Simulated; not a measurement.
Take SiS$_{2}$ (space group Ibam, No. 72; a = 6.019 Å, b = 9.396 Å, c = 5.545 Å; made of chains) as the base. Axes: x, y, z lie along a, b, c of the conventional cell.

Calculations: PBEsol, no spin-orbit coupling.

Strains are applied to the cell and any free atomic positions relax.

One change was made to it. Results:

```tsv
quantity	base	after
smallest direct gap	2.94 eV	3.02 eV
pressure (mean of the normal stresses, compression positive)	0.00 GPa	-0.65 GPa
energy relative to the base (free energy F)	0 meV/atom	+2.5 meV/atom
band gap	2.80 eV	2.88 eV
```

Question: Which change produced these results?
A) uniaxial strain ε_yy = +0.32 %
B) isotropic strain −2.34 %
C) isotropic strain +1.51 %

Answer: C, isotropic strain +1.51 %. For comparison, the band gap in the other runs: uniaxial strain ε_yy = +0.32 % gives 2.81 eV; isotropic strain −2.34 % gives 2.67 eV.

Stability against distortions was not tested. No dispersion term is included in the PBEsol runs.
